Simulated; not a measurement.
Step 7 of a relaxation of a melt-quenched model of amorphous Si$_{30}$C$_{12}$N$_{24}$. It is a model cell: composition and starting density were chosen by hand, and all elements were melted together.

```yaml
crystal:
  lattice:
    - [8.97170, -0.17941, -0.13337]
    - [-0.17941, 9.23375, 0.32889]
    - [-0.13337, 0.32889, 9.60489]
  atoms:
    - { symbol: Si, position: [0.96905, 0.36177, 0.01339] }
    - { symbol: Si, position: [0.06197, 0.79755, 0.71921] }
    - { symbol: Si, position: [0.25988, 0.69535, 0.31671] }
    - { symbol: Si, position: [0.97749, 0.77998, 0.36569] }
    - { symbol: Si, position: [0.88485, 0.66616, 0.91490] }
    - { symbol: Si, position: [0.17611, 0.10293, 0.07103] }
    - { symbol: Si, position: [0.20083, 0.59469, 0.55731] }
    - { symbol: Si, position: [0.79211, 0.27168, 0.45309] }
    - { symbol: Si, position: [0.62531, 0.93144, 0.89130] }
    - { symbol: Si, position: [0.02286, 0.03036, 0.55048] }
    - { symbol: Si, position: [0.35540, 0.43844, 0.48919] }
    - { symbol: Si, position: [0.80224, 0.52598, 0.22541] }
    - { symbol: Si, position: [0.51822, 0.70707, 0.48925] }
    - { symbol: Si, position: [0.16898, 0.79295, 0.06469] }
    - { symbol: Si, position: [0.56155, 0.42546, 0.68791] }
    - { symbol: Si, position: [0.81382, 0.97831, 0.14249] }
    - { symbol: Si, position: [0.94121, 0.07318, 0.86549] }
    - { symbol: Si, position: [0.88458, 0.51925, 0.59302] }
    - { symbol: Si, position: [0.02390, 0.40382, 0.42653] }
    - { symbol: Si, position: [0.37772, 0.68959, 0.79804] }
    - { symbol: Si, position: [0.25876, 0.30441, 0.21987] }
    - { symbol: Si, position: [0.44240, 0.98839, 0.28992] }
    - { symbol: Si, position: [0.42063, 0.33496, 0.94600] }
    - { symbol: Si, position: [0.56735, 0.46605, 0.25198] }
    - { symbol: Si, position: [0.22936, 0.13810, 0.44061] }
    - { symbol: Si, position: [0.70370, 0.72809, 0.70082] }
    - { symbol: Si, position: [0.44332, 0.12690, 0.59966] }
    - { symbol: Si, position: [0.72813, 0.96999, 0.42898] }
    - { symbol: Si, position: [0.74019, 0.25254, 0.79196] }
    - { symbol: Si, position: [0.29149, 0.05127, 0.79016] }
    - { symbol: C, position: [0.62214, 0.97166, 0.06920] }
    - { symbol: C, position: [0.21071, 0.34151, 0.39014] }
    - { symbol: C, position: [0.91570, 0.58324, 0.38096] }
    - { symbol: C, position: [0.35578, 0.89491, 0.02217] }
    - { symbol: C, position: [0.47428, 0.93835, 0.11369] }
    - { symbol: C, position: [0.40577, 0.88127, 0.87137] }
    - { symbol: C, position: [0.41539, 0.40090, 0.13128] }
    - { symbol: C, position: [0.52468, 0.62287, 0.68063] }
    - { symbol: C, position: [0.07771, 0.00616, 0.74313] }
    - { symbol: C, position: [0.74276, 0.36957, 0.61937] }
    - { symbol: C, position: [0.98543, 0.01030, 0.04470] }
    - { symbol: C, position: [0.34599, 0.53698, 0.06662] }
    - { symbol: N, position: [0.39831, 0.81571, 0.38252] }
    - { symbol: N, position: [0.59226, 0.07123, 0.35719] }
    - { symbol: N, position: [0.75002, 0.06469, 0.81029] }
    - { symbol: N, position: [0.91699, 0.27272, 0.87502] }
    - { symbol: N, position: [0.35962, 0.53236, 0.92571] }
    - { symbol: N, position: [0.48891, 0.54535, 0.39069] }
    - { symbol: N, position: [0.01659, 0.84352, 0.53092] }
    - { symbol: N, position: [0.22368, 0.70894, 0.68850] }
    - { symbol: N, position: [0.88077, 0.51686, 0.04852] }
    - { symbol: N, position: [0.11618, 0.79796, 0.23958] }
    - { symbol: N, position: [0.06172, 0.73929, 0.91802] }
    - { symbol: N, position: [0.29544, 0.18043, 0.93165] }
    - { symbol: N, position: [0.10794, 0.28804, 0.10788] }
    - { symbol: N, position: [0.67500, 0.81613, 0.53734] }
    - { symbol: N, position: [0.72808, 0.77344, 0.87428] }
    - { symbol: N, position: [0.83328, 0.89111, 0.30307] }
    - { symbol: N, position: [0.06301, 0.46137, 0.59882] }
    - { symbol: N, position: [0.84684, 0.09685, 0.50653] }
    - { symbol: N, position: [0.42357, 0.32305, 0.61449] }
    - { symbol: N, position: [0.27689, 0.63172, 0.13605] }
    - { symbol: N, position: [0.27708, 0.10653, 0.25044] }
    - { symbol: N, position: [0.88446, 0.64927, 0.72222] }
    - { symbol: N, position: [0.58668, 0.33637, 0.85694] }
    - { symbol: N, position: [0.71955, 0.35554, 0.29534] }
```

All values below come from PBE, scalar-relativistic without spin-orbit coupling (plane waves to 420 eV, PAW). Sampling: the zone centre alone; Fermi-Dirac width 0.02 eV; no spin polarisation.

Task: Give the forces on the atoms.

Result: 
| atom | Fx | Fy | Fz |
|---|---|---|---|
| Si1 | 0.16 | 0.13 | -0.12 |
| Si2 | 0.14 | 0.23 | 0.24 |
| Si3 | -0.09 | -0.19 | 0.04 |
| Si4 | -0.13 | -0.05 | -0.26 |
| Si5 | 0.07 | -0.09 | -0.08 |
| Si6 | -0.15 | 0.02 | 0.08 |
| Si7 | -0.09 | 0.01 | -0.10 |
| Si8 | 0.34 | 0.37 | 0.17 |
| Si9 | 0.10 | -0.01 | -0.06 |
| Si10 | -0.02 | 0.18 | 0.07 |
| Si11 | -0.10 | 0.22 | -0.01 |
| Si12 | 0.10 | 0.06 | -0.14 |
| Si13 | 0.08 | 0.03 | -0.09 |
| Si14 | 0.05 | 0.00 | -0.08 |
| Si15 | 0.03 | -0.02 | -0.09 |
| Si16 | -0.05 | 0.11 | -0.05 |
| Si17 | -0.09 | 0.08 | 0.03 |
| Si18 | 0.01 | -0.05 | 0.18 |
| Si19 | 0.05 | -0.02 | 0.16 |
| Si20 | 0.06 | 0.02 | 0.08 |
| Si21 | -0.06 | -0.02 | -0.04 |
| Si22 | 0.01 | -0.16 | 0.08 |
| Si23 | -0.03 | -0.10 | 0.10 |
| Si24 | 0.03 | -0.02 | 0.01 |
| Si25 | -0.08 | -0.05 | 0.05 |
| Si26 | 0.08 | 0.10 | 0.11 |
| Si27 | -0.10 | 0.15 | -0.04 |
| Si28 | -0.15 | 0.11 | 0.12 |
| Si29 | 0.17 | -0.02 | 0.14 |
| Si30 | 0.15 | 0.06 | 0.05 |
| C31 | 0.00 | -0.13 | -0.04 |
| C32 | 0.11 | 0.01 | -0.12 |
| C33 | 0.01 | 0.05 | -0.04 |
| C34 | -0.02 | 0.04 | -0.10 |
| C35 | -0.03 | 0.01 | -0.03 |
| C36 | -0.05 | -0.07 | 0.06 |
| C37 | 0.05 | -0.08 | 0.07 |
| C38 | -0.10 | -0.07 | -0.01 |
| C39 | -0.01 | -0.19 | -0.16 |
| C40 | -0.09 | -0.10 | 0.02 |
| C41 | 0.06 | -0.03 | 0.00 |
| C42 | -0.01 | 0.01 | -0.08 |
| N43 | -0.01 | 0.10 | -0.03 |
| N44 | 0.05 | -0.10 | -0.01 |
| N45 | -0.09 | 0.09 | 0.05 |
| N46 | -0.12 | -0.14 | -0.10 |
| N47 | 0.01 | 0.19 | 0.04 |
| N48 | 0.05 | -0.05 | -0.05 |
| N49 | 0.04 | -0.01 | -0.06 |
| N50 | -0.05 | 0.11 | 0.01 |
| N51 | -0.10 | 0.04 | 0.22 |
| N52 | 0.01 | -0.05 | 0.01 |
| N53 | 0.02 | 0.09 | 0.22 |
| N54 | 0.06 | -0.09 | -0.10 |
| N55 | 0.01 | -0.04 | 0.06 |
| N56 | -0.05 | 0.02 | 0.01 |
| N57 | -0.14 | 0.06 | -0.03 |
| N58 | 0.08 | -0.02 | 0.06 |
| N59 | -0.02 | 0.07 | -0.16 |
| N60 | -0.16 | -0.37 | -0.25 |
| N61 | 0.17 | -0.30 | 0.12 |
| N62 | 0.03 | 0.01 | -0.02 |
| N63 | 0.04 | 0.05 | 0.00 |
| N64 | -0.13 | -0.10 | 0.01 |
| N65 | -0.04 | 0.08 | -0.10 |
| N66 | -0.07 | -0.18 | -0.01 |
(forces in eV/Å)
